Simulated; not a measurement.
The reference is TiC in the rock salt structure (space group Fm-3m, No. 225; a = 4.333 Å; relaxed with 0.1 eV smearing). Axes: x, y, z lie along the cube axes.

(Cell as relaxed with PBE.)

Levels (PAW, earlier PAW set): PBE (420 eV, scalar-relativistic without spin-orbit coupling); r2SCAN (500 eV, no spin-orbit coupling).

Each level relaxes its own structure.

```tsv
base	PBE	r2SCAN
volume per atom	10.17 Å³	10.14 Å³
lattice parameter a	4.333 Å	4.329 Å
band gap	zero	zero
```

Perturbation: the cell is compressed by 0.93 % along x with no lateral relaxation, atoms relaxed at fixed cell.

```tsv
quantity	PBE	r2SCAN
energy relative to the base (free energy F)	+1.4 meV/atom	+1.5 meV/atom
shortest interatomic distance	2.146 Å	2.144 Å
pressure (mean of the normal stresses, compression positive)	2.4 GPa	2.5 GPa
```

PBE's shortest interatomic distance lies 0.002 Å above r2SCAN's (0.1 %). Neither level is exact; r2SCAN is the comparison here, not a measurement.

The cells carry an imposed strain or load. Stability against distortions was not tested. The final runs are not spin-polarised.
